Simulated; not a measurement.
## What biaxial strain −0.83 %, plane normal [111], relaxed out of plane does to Be2C

The reference is Be2C (space group Fm-3m, No. 225; a = 4.328 Å). Axes: x, y, z lie along the cube axes.

The change: biaxial strain −0.83 %, plane normal [111], relaxed out of plane (Cartesian); in-plane vectors clamped, the third vector and the atoms free.

Level of theory: PBE, scalar-relativistic without spin-orbit coupling. Settings: 13×13×13 k-points, 0.05 eV Fermi–Dirac smearing.

The volume per atom falls by 0.10 Å³ (6.76 Å³ → 6.66 Å³) and the space group goes from Fm-3m (No. 225) to R-3m (No. 166). The shortest interatomic distance falls by 0.014 Å, from 1.874 Å to 1.860 Å and the energy grows by 1.5 meV/atom. The pressure (mean of the normal stresses, compression positive) goes up by 2.993 GPa, from -0.01 GPa to 2.99 GPa and the band gap is nearly the same (1.17 eV against 1.16 eV). The gap character is indirect, Γ → F and the smallest direct gap drops by 0.15 eV, from 4.14 eV to 3.99 eV. The electron mass changes from 0.69 mₑ along k, 0.23 mₑ across (at X) to 0.70 mₑ along k, 0.23 mₑ across (at X) and the valence-band top at Γ (three highest levels, from the VBM) becomes 0.00, 0.00, -0.04 eV (base: 0.00, 0.00, 0.00 eV). The out-of-plane strain is +0.24 % and the ratio −ε⊥/ε∥ is 0.29.

Masses are band curvatures over ±0.01 Å⁻¹ around the edge. Along k means along the line from Γ to the band edge. Whether these cells are dynamically stable was not tested. Labels are those of the standard path for the cell's own space group.
